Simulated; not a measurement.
Terminations of the (000-1) surface of wurtzite ZnO (O plane on top), measured from the surface '2x2 with 2 H on 4 top atoms'. Atoms come from or go to: Al: fcc Al, F: ½ F2(g), H: ½ H2(g), N: ½ N2(g), O: ½ O2(g), Si: silicon, Zn: hcp Zn. ΔE is the energy of forming the row's surface from that one (negative: more stable at these reservoirs); the vacuum level's shift is aligned on the shared bottom. No zero-point or thermal terms. These are constructed structures in small cells; real faces may alloy, dewet or reconstruct in larger ones, and not all known structures of the face are among them. Slabs of about 14 Å with all that they carry, Fermi-Dirac smearing of 0.025 eV. Bottom of the slabs: H caps. Relaxed from the named starts with such symmetry as they have, on meshes of like density; energies extrapolated to zero smearing; no spin-orbit coupling, no U. Spin-polarised runs, if any, are marked in brackets, and their order is one that fits the cell; the others ran without spin. Where a second, spin-polarised start was run, the lower counts. A dash marks a value that is undefined for that row (no clear gap, or no work function of a gapped slab) or was not read reliably on its mesh.

These are PBE (plane waves to 420 eV, PAW) values and carry that method's errors.

```tsv
surface	atoms added per 1x1	ΔE per 1x1 (eV)	slab gap (eV)	shift of the vacuum level (eV)	work function (eV)
2x2 with 3 H on 4 top atoms [spin start, no net moment]	+0.25 H	(withheld)	–	-0.90	–
2x2 Si adatom at H3	-0.5 H, +0.25 Si	0.29	0.71	1.89	–
2x2 with 2 NH2 on 4 top atoms	+0.5 H, +0.5 N	0.82	(withheld)	0.39	–
2x2 Zn adatom at T4 (3 O–Zn bonds formed)	-0.5 H, +0.25 Zn	0.66	–	-0.16	–
2x2 cell from a buckled start [spin, 0.2 μB a cell]	-0.5 H	1.05	–	2.93	6.87
2x2 O adatom at H3 (3 O–Zn bonds formed)	-0.5 H, +0.25 O	1.71	–	2.90	–
2x2 with 2 F on 4 top atoms	+0.5 F, -0.5 H	0.83	0.46	2.21	–
2x2 O vacancy	-0.5 H, -0.25 O	1.23	0.25	1.75	–
2x2 with 2 H on 4 top atoms	none	0.00	0.53	0.00	–
2x2 Al adatom at H3 [spin, 0.9 μB a cell]	+0.25 Al, -0.5 H	0.11	–	1.10	–
2x2 Zn adatom at T1 [spin, 1.2 μB a cell]	-0.5 H, +0.25 Zn	(withheld)	–	1.19	5.13
2x2 with 2 OH on 4 top atoms [spin start, no net moment]	+0.5 O	0.54	0.55	1.02	–
```

Problem. What belongs in the gaps?

Solution. 
- 2x2 with 3 H on 4 top atoms [spin start, no net moment], ΔE per 1x1 (eV): 0.04
- 2x2 with 2 NH2 on 4 top atoms, slab gap (eV): 0.57
- 2x2 Zn adatom at T1 [spin, 1.2 μB a cell], ΔE per 1x1 (eV): 0.99
